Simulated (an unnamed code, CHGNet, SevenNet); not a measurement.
## GaSe (P-6m2, No. 187): properties by level of theory

```json
[
 {"level (code)": "CHGNet-r²SCAN (CHGNet)", "equilibrium lattice constant a (Å)": "3.780", "lattice parameter c (Å)": "15.970"},
 {"level (code)": "SevenNet-0 (SevenNet)", "equilibrium lattice constant a (Å)": "3.821", "lattice parameter c (Å)": "17.392"},
 {"level (code)": "SevenNet-l3i5 (SevenNet)", "equilibrium lattice constant a (Å)": "3.820", "lattice parameter c (Å)": "17.392"},
 {"level (code)": "PBE (unnamed code)", "equilibrium lattice constant a (Å)": "3.815", "lattice parameter c (Å)": "18.153"},
 {"level (code)": "PBE-D3(BJ) (unnamed code)", "equilibrium lattice constant a (Å)": "3.772", "lattice parameter c (Å)": "15.867"},
 {"level (code)": "r²SCAN+rVV10 (unnamed code)", "equilibrium lattice constant a (Å)": "3.755", "lattice parameter c (Å)": "16.067"}
]
```

The unnamed code's density-functional and Hartree–Fock values are scalar-relativistic unless marked +SOC, with PAW data made under PBE.

Static lattice: no zero-point or thermal effects.

The unnamed code is a first-principles code.
